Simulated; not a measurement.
Output of an unnamed-code run (abridged):

```
WARN dft: RAYON_NUM_THREADS=1 ignored (pool sized by the plan → 1); use --threads N
Pseudopotentials: kind: paw
Pseudopotential: Ir, paw, valence charge 17
Pseudopotential: O, paw, valence charge 6
Crystal: 12 atoms, lattice volume = 288.368 Å³
Basis set: ecut = 420 eV, 5639 PW (Γ), exchange–correlation on 48×64×270 points (8 copies of the dense FFT grid, shifted against one another)
Bands: 70, of which v1, the nominal top of the filled ones, is band 58 counted from 1 (57 counted from 0)
Symmetry: 1 space group operations
Space group: P1 (ITA 1), of the structure as read, at distance tolerance 6.6e-5 Å
k-points: 28 of 54 (time reversal used)
PAW frozen core: Ir, regenerated for the run's functional, and the local potential with it
PAW frozen core: O, regenerated for the run's functional, and the local potential with it
Initial density: superposition of atomic densities (neutral atoms: chi_scale 0, normalization atom)
Initial wavefunctions: pseudopotential atomic-orbital guess
Eigensolver: davidson
Functional: x = pbesol(κ = 0.804, μ = 0.12345679012345678), c = pbesol(β = 0.046)
SCF iter   1: F=—  HF=-51679.608820 eV  |F-HF|=—  |Δ(HF+E_count)|=         —  Δρ=1.17e-1  dr2=7.13e1  ethr=3.10e-3  ⟨swp⟩=6.0  Hψ=7158  notcnv=0  defer=1
all-band conjugate gradients solve this SCF's bands
preconditioner: auto → LDOS
SCF iter   2: F=—  HF=-51688.673621 eV  |F-HF|=—  |Δ(HF+E_count)|=    9.06e0  S|Δr|=    0.00e0  Δρ=1.91e-1  dr2=5.66e2  ethr=3.10e-3  ⟨swp⟩=4.0  Hψ=5428  notcnv=0  defer=96  recentre
SCF iter   3: F=—  HF=-51673.931965 eV  |F-HF|=—  |Δ(HF+E_count)|=    1.47e1  S|Δr|=    0.00e0  Δρ=6.76e-2  dr2=3.50e1  ethr=3.10e-3  ⟨swp⟩=3.4  Hψ=4631  notcnv=0  defer=148
SCF iter   4: F=—  HF=-51671.386349 eV  |F-HF|=—  |Δ(HF+E_count)|=    2.55e0  S|Δr|=    0.00e0  Δρ=3.24e-2  dr2=6.11e0  ethr=3.10e-3  ⟨swp⟩=2.4  Hψ=3218  notcnv=0  defer=154
SCF iter   5: F=—  HF=-51671.277554 eV  |F-HF|=—  |Δ(HF+E_count)|=   1.09e-1  S|Δr|=    0.00e0  Δρ=2.19e-2  dr2=3.28e0  ethr=3.10e-3  ⟨swp⟩=2.0  Hψ=2626  notcnv=0  defer=159
SCF iter   6: F=—  HF=-51671.132040 eV  |F-HF|=—  |Δ(HF+E_count)|=   1.46e-1  S|Δr|=    0.00e0  Δρ=8.19e-3  dr2=4.16e-1  ethr=2.83e-3  ⟨swp⟩=2.2  Hψ=2313  notcnv=0  defer=122
SCF iter   7: F=—  HF=-51671.118474 eV  |F-HF|=—  |Δ(HF+E_count)|=   1.36e-2  S|Δr|=    0.00e0  Δρ=4.80e-3  dr2=1.10e-1  ethr=3.59e-4  ⟨swp⟩=2.0  Hψ=2259  notcnv=0  defer=117
SCF iter   8: F=—  HF=-51671.115925 eV  |F-HF|=—  |Δ(HF+E_count)|=   2.55e-3  S|Δr|=    0.00e0  Δρ=2.72e-3  dr2=6.93e-2  ethr=9.51e-5  ⟨swp⟩=2.0  Hψ=2252  notcnv=0  defer=114
SCF iter   9: F=—  HF=-51671.115939 eV  |F-HF|=—  |Δ(HF+E_count)|=   1.41e-5  S|Δr|=    0.00e0  Δρ=8.18e-4  dr2=1.69e-3  ethr=5.97e-5  ⟨swp⟩=1.5  Hψ=2010  notcnv=0  defer=114
SCF iter  10: F=—  HF=-51671.115916 eV  |F-HF|=—  |Δ(HF+E_count)|=   2.28e-5  S|Δr|=    0.00e0  Δρ=7.61e-4  dr2=4.14e-3  ethr=1.46e-6  ⟨swp⟩=2.1  Hψ=2791  notcnv=0  defer=114
SCF iter  11: F=—  HF=-51671.115916 eV  |F-HF|=—  |Δ(HF+E_count)|=   1.11e-7  S|Δr|=    0.00e0  Δρ=2.50e-4  dr2=2.92e-4  ethr=1.46e-6  ⟨swp⟩=1.0  Hψ=1846  notcnv=0  defer=114
SCF iter  12: F=—  HF=-51671.115924 eV  |F-HF|=—  |Δ(HF+E_count)|=   8.13e-6  S|Δr|=    0.00e0  Δρ=1.26e-4  dr2=1.30e-4  ethr=2.52e-7  ⟨swp⟩=1.2  Hψ=1852  notcnv=0  defer=114
SCF iter  13: F=—  HF=-51671.115934 eV  |F-HF|=—  |Δ(HF+E_count)|=   1.03e-5  S|Δr|=    0.00e0  Δρ=5.71e-5  dr2=1.69e-5  ethr=1.12e-7  ⟨swp⟩=1.0  Hψ=1846  notcnv=0  defer=114
SCF iter  14: F=—  HF=-51671.116235 eV  |F-HF|=—  |Δ(HF+E_count)|=   3.01e-4  S|Δr|=    0.00e0  Δρ=2.27e-5  dr2=2.34e-6  ethr=1.45e-8  ⟨swp⟩=2.1  Hψ=2568  notcnv=0  defer=114
SCF iter  15: F=—  HF=-51671.116236 eV  |F-HF|=—  |Δ(HF+E_count)|=   1.22e-6  S|Δr|=    0.00e0  Δρ=1.01e-5  dr2=3.98e-7  ethr=2.01e-9  ⟨swp⟩=1.8  Hψ=2312  notcnv=0  defer=114
SCF iter  16: F=-51671.116237 eV  HF=-51671.116237 eV  |F-HF|=1.42e-7  |Δ(HF+E_count)|=   3.61e-7  S|Δr|=    0.00e0  Δρ=4.66e-6  dr2=8.07e-8  ethr=8.62e-11  ⟨swp⟩=13.3  Hψ=9745  notcnv=0
SCF 1 converged in 16 iterations: F = -51671.116237 eV  dr2 = 8.07e-8
SCF converged after 16 iterations
Stability not checked (fill_not_monotonic)
Free energy (F): -51671.116237 eV
Harris-Foulkes:  -51671.116237 eV  (|F-HF|=1.42e-7)
Internal energy: -51671.115491 eV  (E = F + TS)
E sigma→0 (E₀):  -51671.115988 eV
Entropy (-TS):   -0.000746 eV (-0.062 meV/atom)
Fermi energy:    2.733511 eV
Step filling:    the computed levels leave a gap of 0.0038 eV = 0.1 smearing widths
--- Per-component energies (eV) ---
  E_band       = -2233.099134
  E_kinetic    = 3472.686853
  E_local      = -95929.720868  (includes V_loc(G=0)·N_el)
  E_nonlocal   = 1196.925144
  E_hartree    = 46109.820124
  E_xc         = -1461.628982
  E_vxc        = -1724.544374  (∫ρ·V_xc dr)
  E_paw        = -37768.751887  (= ΣΔE_a)
  E_vpaw       = -1468.123331  (= ΣTr[D̂ρ^β])
  E_aug_tail   = 0.007642  (compensation charges beyond the density's cutoff)
  E_ewald      = 32708.202787
  E_core_change = 1.343696  (= ΣΔE_core)
  E_smearing   = -0.000746  (= −TS)
  E_closure    = 0.000000  (closes the sum)
  Σ components = -51671.116237   (vs F -51671.116237, Δ=0.00e0)
--- Forces (eV/Å), atoms counted from 1 ---
  atom   1  Ir    -0.60063074     5.78650286    -4.77773287
  atom   2  Ir    -0.82704369     1.54310097     0.35965918
  atom   3  Ir     1.16595046     0.52475815    -0.20483418
  atom   4  Ir     0.52966145     0.15185868    -1.61611954
  atom   5  O      0.71831144    -0.60903598    -0.12204297
  atom   6  O      0.03870178    -0.72135602     0.40590956
  atom   7  O      0.07859293    -2.55794048     2.10162066
  atom   8  O      0.23474289    -3.09904526     3.21979373
  atom   9  O      0.28393598    -0.92715189     0.12142950
  atom  10  O     -0.45552595    -0.75320255    -0.66093296
  atom  11  O     -1.09771379     0.22101628     1.45939467
  atom  12  O     -0.06897742     0.44041487    -0.28610566
  max |Σ_I F_I| component: 8.04e-5 eV/Å
--- Stress (GPa, compression-positive) ---
       -6.783146       0.374262       0.345132
        0.374263      -3.470673       1.421766
        0.345132       1.421767      -3.989706
  P = ⅓ Tr σ = -4.7478 GPa (-47.478 kbar)
  The stress holds the Pulay correction. Without it, at fixed plane waves, as pw.x and ABINIT print it: P = -4.9732 GPa
--- Band table (eV; the first three rows and the last of 28) ---
  k-point 0: bands = ["-91.3411", "-90.8593", "-90.5698", "-89.6450", "-48.3067", "-48.0446", "-47.7714", "-47.7610", "-47.6727", "-47.5008", "-47.4479", "-47.3443", "-47.2066", "-46.7169", "-46.4864", "-46.2086", "-18.2142", "-17.6556", "-17.1653", [...]
  k-point 1: bands = ["-91.3411", "-90.8593", "-90.5698", "-89.6450", "-48.3067", "-48.0445", "-47.7715", "-47.7611", "-47.6727", "-47.5010", "-47.4478", "-47.3443", "-47.2066", "-46.7170", "-46.4864", "-46.2087", "-18.1389", "-17.6374", "-17.1928", [...]
  k-point 2: bands = ["-91.3411", "-90.8593", "-90.5698", "-89.6450", "-48.3069", "-48.0445", "-47.7717", "-47.7613", "-47.6727", "-47.5013", "-47.4477", "-47.3443", "-47.2067", "-46.7172", "-46.4864", "-46.2087", "-17.9542", "-17.5771", "-17.2894", [...]
  k-point 27: bands = ["-91.3386", "-90.8569", "-90.5675", "-89.6428", "-48.3006", "-48.1446", "-47.7814", "-47.7571", "-47.7439", "-47.4880", "-47.4559", "-47.4259", "-47.1930", "-46.7136", "-46.5520", "-46.2149", "-17.3523", "-17.2156", [...]
```

The structure:

```
CELL_PARAMETERS angstrom
      3.17671     0.00000     0.00000
      0.00000     4.50531     0.00000
      0.00000     0.00000    20.14860
ATOMIC_POSITIONS crystal
  Ir 0.50436 0.48913 0.36558
  Ir 0.01438 0.99007 0.47733
  Ir 0.49080 0.49828 0.59212
  Ir 0.98828 0.99596 0.70181
  O  0.99123 0.68545 0.41005
  O  0.99950 0.31746 0.32432
  O  0.50454 0.20666 0.43288
  O  0.48261 0.80876 0.29820
  O  0.98956 0.69560 0.63592
  O  0.00693 0.31437 0.54833
  O  0.51933 0.19527 0.65848
  O  0.50848 0.80300 0.52187
```

### Question
What input produced this log?

### Answer
Other spellings and defaults could give the same log, and not every line can be read from it. The input that was run (DFT, PBEsol, plane waves, PAW files made with PBE):

Unnamed-code input:
```yaml
crystal:
  lattice:
    - [3.176710, 0.000000, 0.000000]
    - [0.000000, 4.505310, 0.000000]
    - [0.000000, 0.000000, 20.148600]
  atoms:
    - { symbol: Ir, position_ang: [1.602215, 2.203678, 7.365845] }
    - { symbol: Ir, position_ang: [0.045681, -0.044751, 9.617531] }
    - { symbol: Ir, position_ang: [1.559142, 2.244883, 11.930449] }
    - { symbol: Ir, position_ang: [-0.037244, -0.018188, 14.140469] }
    - { symbol: O, position_ang: [-0.027876, 3.088178, 8.261873] }
    - { symbol: O, position_ang: [-0.001582, 1.430242, 6.534513] }
    - { symbol: O, position_ang: [1.602784, 0.931076, 8.721946] }
    - { symbol: O, position_ang: [1.533112, 3.643737, 6.008353] }
    - { symbol: O, position_ang: [-0.033165, 3.133889, 12.812797] }
    - { symbol: O, position_ang: [0.022021, 1.416312, 11.048042] }
    - { symbol: O, position_ang: [1.649758, 0.879752, 13.267450] }
    - { symbol: O, position_ang: [1.615287, 3.617746, 10.514950] }
basis:
  ecutwfc: 420.0
kpoints:
  mp_grid: { grid: [9, 6, 1] }
hamiltonian:
  xc: pbesol
  pseudopotentials: { paw: { folder: ./paw }, kind: paw }
scf:
  occupations: { method: cold, width: 0.05 }
output:
  forces: true
  eigenvalues: true
  stress: true
```

The starting cell comes from a database of computed structures (which also holds hypothetical and non-ambient phases and stackings), without a prior relaxation at this level. The slab is cut from that crystal, and its faces are unrelaxed. Its atoms were displaced at random. Spin-orbit coupling is off. Spin polarisation is off. The two faces of this cut differ, and no dipole correction was used. Forces in this geometry exceed 1 eV/Å.

The unnamed code is a first-principles code.
